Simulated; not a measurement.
**A computed series for CsPbCl3: response to strain**

Consider CsPbCl3 in the cubic perovskite structure (space group Pm-3m, No. 221; a = 5.7356 Å).

Strains are applied to the cell and any free atomic positions relax.

Calculations: PBE, spin-orbit coupling left out.

Notes on the quantities. energy relative to the base: free energy F.

| isotropic strain (%) | energy relative to the base (meV/atom) |
|---|---|
| -3 | 23.3 |
| -2.4 | ? |
| -1.8 | 8.0 |
| -1.2 | 3.5 |
| -0.6 | 0.9 |
| 0 | 0.0 |

**Question.** Fit ΔE = Aε² + Bε³ (ε in %) to the rows shown and predict the withheld row.

**Answer.** Least squares on the printed values gives A = 2.31 and B = -0.094 meV/atom (largest residual 0.0 meV/atom); this predicts 14.6 meV/atom, and the run gives 14.6 meV/atom, in agreement.

No phonon test of stability was made. Many cubic perovskites are stable only at high temperature; tilts and polar distortions were not tested. This is not the structure that CsPbCl3 has at room temperature and ambient pressure.
